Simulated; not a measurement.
What strain tensor (xx, yy, zz, yz, xz, xy) = (−0.81, +0.14, +2.16, +0.82, +0.14, −0.38) % does to InP

The parent structure is InP in the zinc blende structure (space group F-43m, No. 216; a = 5.9598 Å). Axes: x, y, z lie along the cube axes.

Perturbation: strain tensor (xx, yy, zz, yz, xz, xy) = (−0.81, +0.14, +2.16, +0.82, +0.14, −0.38) %, atoms relaxed at fixed cell.

Calculations: PBE (PAW, scalar-relativistic without spin-orbit coupling), earlier PAW set. Settings: 10×10×10 k-points, 0.05 eV Fermi–Dirac smearing.

```tsv
quantity	base	changed	shift
volume per atom	26.46 Å³	26.85 Å³	+0.39 Å³
space group	F-43m (No. 216)	P1 (No. 1)	–
shortest interatomic distance	2.581 Å	2.585 Å	+0.004 Å
energy relative to the base (free energy F)	0 meV/atom	+3.7 meV/atom	+3.7 meV/atom
pressure (mean of the normal stresses, compression positive)	0.00 GPa	-0.85 GPa	-0.85 GPa
band gap (uncertain: the edges found look like a band crossing or inverted bands; the changed cell)	0.44 eV	0.29 eV	-0.15 eV
stress (xx, yy, zz, yz, xz, xy; compression positive)	–	(-0.32, -0.67, -1.56, -0.65, -0.11, 0.31) GPa	–
```

Whether these cells are dynamically stable was not tested. A zero or small gap of InP under strain tensor (xx, yy, zz, yz, xz, xy) = (−0.81, +0.14, +2.16, +0.82, +0.14, −0.38) % can be the functional's error rather than a property of the material.
